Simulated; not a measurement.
Here is the system, a hypothetical polymorph of BaH2 (not the known orthorhombic phase), compressed by 1.5 % along both in-plane directions, with the height and the atoms relaxed:

```
BaH2
1.0
    4.02788     0.00000     0.00000
    2.01394     3.48825     0.00000
    0.00000     0.00000     3.45467
Ba H
1 2
Direct
  0.00000   0.00000   0.00000
  0.33333   0.33333   0.36975
  0.66667   0.66667   0.63025
```

No spin polarisation.

Method: r2SCAN+rVV10, PAW, 500 eV (scalar-relativistic without spin-orbit coupling). Settings: 9×9×9 k-points, 0.05 eV Fermi–Dirac smearing.

Problem. Estimate the electron mass (principal values).

Solution. 0.30, 1.4, 1.4 mₑ.

Problem. What hole mass (principal values) does the calculation give?

Solution. 0.20, 0.20, 2.8 mₑ.

Problem. What is the computed space group?

Solution. P-3m1 (No. 164).

Masses are band curvatures over ±0.01 Å⁻¹ around the edge. Each relaxation kept the symmetry of its starting cell; stability was not tested.
